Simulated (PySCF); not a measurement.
PySCF 2.14.0, B3LYP/def2-svp: C[SiH2][SiH2]N[SiH3], 16 atoms. The geometry is a generated start, not checked to be a minimum at this level.

| Quantity | Value |
|---|---|
| task | energy |
| method | b3lyp |
| basis | def2-svp |
| mol.max_memory | 7000 MB |
| mf.init_guess | minao (default) |
| mf.DIIS | CDIIS (default) |
| mf.diis_space | 8 (default) |
| mf.conv_tol | 1e-09 (default) |
| mf.grids.level | 3 (default) |
| basis functions (reference run) | 137 |
| grid points (reference run) | 193448 |

```xyz
16

C     -2.6088     0.7484     0.3954
Si    -1.8522    -0.7632    -0.3492
Si     0.4102    -0.3649    -0.7518
N      1.2661    -0.0463     0.6814
Si     2.8657     0.3897     0.3364
H     -3.6727     0.5922     0.5993
H     -2.5245     1.6098    -0.2745
H     -2.1272     1.0125     1.3421
H     -2.5452    -1.1094    -1.6207
H     -1.9949    -1.9169     0.5826
H      0.5316     0.7914    -1.6734
H      1.0069    -1.5742    -1.3686
H      1.2767    -0.8735     1.2697
H      3.5402    -0.7412    -0.3401
H      3.5261     0.6137     1.6398
H      2.9020     1.6317    -0.4684
```
Charge 0, spin multiplicity 1.

The reference run uses exact four-centre integrals. Each setting ran once; only counts and results are compared.

Settings tried, all else as in the reference:
- density fitting
- density fitting, auxbasis = autoaux
- density fitting, auxbasis = def2-universal-jfit
- COSX exchange (sgx_fit, pjs) with fitted J, mf.with_df.grids_level_i = 1, mf.with_df.grids_level_f = 1
- COSX exchange (sgx_fit, pjs) with fitted J, mf.with_df.grids_level_i = 1, mf.with_df.grids_level_f = 2 (default)
- COSX exchange (sgx_fit, pjs) with fitted J, mf.with_df.grids_level_i = 1, mf.with_df.grids_level_f = 4
- density fitting of J alone, exact K
- COSX exchange (sgx_fit, pjs) with fitted J, mf.with_df.grids_level_i = 1, mf.with_df.grids_level_f = 3

Task: Sort the settings: which keep to the reference within 1.0 meV/atom in energy, and which don't?

Result: Within it: density fitting, auxbasis = autoaux; density fitting; COSX exchange (sgx_fit, pjs) with fitted J, mf.with_df.grids_level_i = 1, mf.with_df.grids_level_f = 1; COSX exchange (sgx_fit, pjs) with fitted J, mf.with_df.grids_level_i = 1, mf.with_df.grids_level_f = 2 (default); COSX exchange (sgx_fit, pjs) with fitted J, mf.with_df.grids_level_i = 1, mf.with_df.grids_level_f = 4; density fitting of J alone, exact K; COSX exchange (sgx_fit, pjs) with fitted J, mf.with_df.grids_level_i = 1, mf.with_df.grids_level_f = 3. Outside: density fitting, auxbasis = def2-universal-jfit.

```csv
setting,energy against the reference
"density fitting, auxbasis = autoaux",−0.12 meV/atom
density fitting,−0.25 meV/atom
"COSX exchange (sgx_fit, pjs) with fitted J, mf.with_df.grids_level_i = 1, mf.with_df.grids_level_f = 1",−0.27 meV/atom
"COSX exchange (sgx_fit, pjs) with fitted J, mf.with_df.grids_level_i = 1, mf.with_df.grids_level_f = 2 (default)",−0.30 meV/atom
"COSX exchange (sgx_fit, pjs) with fitted J, mf.with_df.grids_level_i = 1, mf.with_df.grids_level_f = 4",−0.33 meV/atom
"density fitting of J alone, exact K",−0.33 meV/atom
"COSX exchange (sgx_fit, pjs) with fitted J, mf.with_df.grids_level_i = 1, mf.with_df.grids_level_f = 3",−0.33 meV/atom
"density fitting, auxbasis = def2-universal-jfit",+1700 meV/atom
```

Total energies are compared; such shifts often cancel in part in energy differences. sgx_fit (COSX, pjs=True) fits J as well, so its difference is the sum of the grid's shift in exchange and the fit's in Coulomb. def2-universal-jfit is made for Coulomb alone and misses functions that exchange needs. Also tried and not ranked: density fitting, auxbasis = def2-universal-jkfit (same energy as a listed run). The tolerance is a choice made for this comparison.
